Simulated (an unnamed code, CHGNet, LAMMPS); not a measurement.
How well does each level of theory give the formation enthalpy of CsCl-type NiAl?

Reference value: -0.640 ± 0.01 eV/atom (measured, 298 K, copied from a table, unchecked, not corrected to a static lattice; as tabulated in Wang et al. (2021), doi:10.1038/s41598-021-94550-5).

```csv
level (code),value (eV/atom),difference (eV/atom)
EAM NiAlH_jea.eam.alloy (LAMMPS),-0.520,+0.120
CHGNet 0.3.0 (CHGNet),-0.705,-0.065
LDA (unnamed code),-0.703,-0.063
PBE (unnamed code),-0.654,-0.014
PBEsol (unnamed code),-0.670,-0.030
PBE-D4 (unnamed code),-0.689,-0.049
r²SCAN (unnamed code),-0.676,-0.036
HSE06 (unnamed code),-0.729,-0.089
PBE0 (unnamed code),-0.752,-0.112
```

Leaving aside EAM NiAlH_jea.eam.alloy, which can be fitted to such values or carry a doubt: Nearest, and too close to rank with a margin of 0.050 eV/atom (twice that across the reference) picked here for doubts on the reference and the settings, and for temperature and zero-point motion: PBE (-0.014 eV/atom), PBEsol (-0.030 eV/atom), r²SCAN (-0.036 eV/atom), PBE-D4 (-0.049 eV/atom), LDA (-0.063 eV/atom). PBE0 (-0.112 eV/atom) lies farthest from it. Within 0.1 eV/atom: CHGNet 0.3.0, LDA, PBE, PBEsol, PBE-D4, r²SCAN, HSE06. The lowest first-principles rung that does so: DFT without exact exchange (LDA, PBE, PBEsol, PBE-D4, r²SCAN).

The measured value isn't corrected to a static lattice, so vibrations enter the comparison.  EAM NiAlH_jea.eam.alloy: the potential file covers more elements than this solid holds. CHGNet 0.3.0: its training energies hold corrections fitted to measured formation enthalpies, but these act on compounds with anions such as oxides, not on intermetallics like NiAl. PBEsol: the magnetic order was assumed, not searched for or taken from measurement. HSE06, PBE0: NiAl was run without spin polarisation, as a non-magnet, while the reference fcc Ni was started with a magnetic moment. Each level is taken at its own relaxed cell. Cutoffs and k meshes differ between the levels. The unnamed code's density-functional and Hartree–Fock values are scalar-relativistic unless marked +SOC, with PAW data made under PBE.

Empirical potentials (EAM NiAlH_jea.eam.alloy) are fitted to chosen data, which need not cover the solid at hand: agreement can be built in, and what lay outside the fit can be far off. Machine-learned potentials (CHGNet 0.3.0) are trained on DFT data, which may include these solids.

Differences are worked out from the printed values.

The unnamed code is a quantum-chemistry and plane-wave program.
